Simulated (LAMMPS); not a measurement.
LAMMPS 22 Jul 2025, classical MD, Tersoff (Ge.tersoff): Ge, 2744 atoms.

```json
{
  "task": "MD, nve",
  "potential": "Tersoff, Ge.tersoff",
  "copies_of_the_repeat_unit": "7×7×7",
  "shape (slab and sphere leave vacuum in the box)": "bulk",
  "neighbor_skin": "2 Å",
  "neigh_modify": "every 1 delay 0 check yes",
  "newton": "on (default)",
  "atom_modify sort (bins of 2 Å where set)": "1000 (default)",
  "comm_style": "brick (default)",
  "box": "39.6 × 39.6 × 39.6 Å",
  "start": "generated diamond lattice, warmed in an untimed run"
}
```

All runs start from one configuration, warmed at this fixed volume for 1000 steps under a thermostat at 300 K. The run at the shortest step has a mean temperature of 300 K and a mean pressure of -3.6 GPa.

Each run covers about 2.0 ps at constant energy (mean temperature 300 K at the shortest step); σ is the standard deviation over the printed steps. One run each, on a shared machine, so no times are given.

Steps tried: 0.5 fs, 1 fs, 2 fs, 2.5 fs, 4 fs, 5 fs, 8 fs, 10 fs, 16 fs, 20 fs, 32 fs.

### Question
What is the longest step at which the total energy fluctuates by under 10 % of the kinetic energy's fluctuation?

### Answer
10 fs. The run fails or blows up at 32 fs.

| time step | σ(E total)/σ(E kinetic) | last minus first total energy (meV/atom) | mean temperature (K) |
|---|---|---|---|
| 0.5 fs | 0.00016 | under 0.001 | 300 |
| 1 fs | 0.00063 | under 0.001 | 300 |
| 2 fs | 0.0025 | +0.0013 | 300 |
| 2.5 fs | 0.0040 | +0.0019 | 300 |
| 4 fs | 0.010 | +0.0079 | 299 |
| 5 fs | 0.016 | +0.0088 | 298 |
| 8 fs | 0.045 | +0.031 | 295 |
| 10 fs | 0.074 | +0.049 | 292 |
| 16 fs | 0.25 | +0.63 | 280 |
| 20 fs | 0.69 | +3.0 | 270 |
| 32 fs | stops: Lost atoms | — | — |

The bar is a choice.
